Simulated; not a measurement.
**NaI: strain along the normal**

NaI (rock salt, Fm-3m, 32.800 Å³/atom at rest) under an equal strain ε in the (001) plane with the normal axis free, as in a coherent film. PBEsol in a plane-wave DFT program (PAW, default set), 420 eV, 9×9×9 Γ-centred mesh, Fermi-Dirac smearing 0.05 eV; ions are relaxed within the symmetry of each cell.

Here s stands for strain and y for normal strain.

| strain (%) | normal strain (%) |
|---|---|
| -1.50 | 0.67 |
| -1.00 | 0.45 |
| -0.50 | 0.25 |
| 0.00 | 0.00 |
| 0.50 | -0.19 |
| 1.00 | -0.39 |
| 1.50 | -0.60 |
| 3.00 | ? |

Fit y of the 7 rows that show it with a straight line. Means: s 0, y 0.027. About the means, the sum of products is -2.9650 and the sum of squares of s is 7.0000; the slope is their ratio. Least squares gives y = 0.027 - 0.4236·s. Residuals (row less fit): 0.008, -0.001, 0.011, -0.027, -0.005, 0.007, 0.008; standard error 0.015 (degrees of freedom: 5). The largest residual is that of the unstrained cell, which lies off the smooth trend of its neighbours: mostly a small numerical offset between the cell relaxations, not elasticity. The slope, -0.42 ± 0.01, is the elastic response of the normal axis, −2C12/C11 for this plane.

What does the fit predict for y at s = 3.00, and how far is the calculated value from it?

y = 0.027 - 0.4236 × 3.0 = -1.244%. The calculation gives -1.19%, 0.054% above the prediction. The row lies outside the fitted rows, so this is an extrapolation. From the scatter of the fitted rows alone, a prediction at this place has a standard error of 0.023%, so the miss is 2.3 times that.

The slope changes slowly along the series: the normal axis responds more strongly under compression than under tension, which a straight line can't follow. Rows are the converged runs of the series near zero and its far end; series whose fitted rows scatter by over a few per cent of the range, as at a crossing or softening among them, aren't shown in this form. Most that stay on the fit to the last digits aren't either.
